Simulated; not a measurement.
Reference: AlN (F-43m), PBE with spin-orbit coupling, rigid bands (plane waves, PAW); axes and stresses refer to this cell.

```yaml
crystal:
  lattice:
    - [0.00000, 2.18887, 2.18887]
    - [2.18887, 0.00000, 2.18887]
    - [2.18887, 2.18887, 0.00000]
  atoms:
    - { symbol: Al, position: [0.00000, 0.00000, 0.00000] }
    - { symbol: N, position: [0.25000, 0.25000, 0.25000] }
```

* **electron conductivity mass**: 0.38 mₑ
* **band gap**: 3.32 eV
* **hole conductivity mass**: 1.46 mₑ

After one change the values are electron conductivity mass 0.38 mₑ; band gap 3.08 eV; hole conductivity mass 1.01 mₑ. What was changed between the two runs?
A. biaxial stress in (111) of 13.5 GPa (compression positive)
B. uniaxial stress along [111] of 13.5 GPa (compression positive)
C. hydrostatic pressure of -4.5 GPa (compression positive)
D. hydrostatic pressure of 4.5 GPa (compression positive)

B, uniaxial stress along [111] of 13.5 GPa (compression positive)

Masses are for dilute carriers at 300 K, harmonic means over directions unless an axis is named. Stresses and pressures are the targets of the relaxation.  The structure type is held under load, also where the real crystal would transform.

AlN (F-43m) is not the form stable at room temperature and pressure; it is a metastable, high-pressure, high- or low-temperature or hypothetical form.
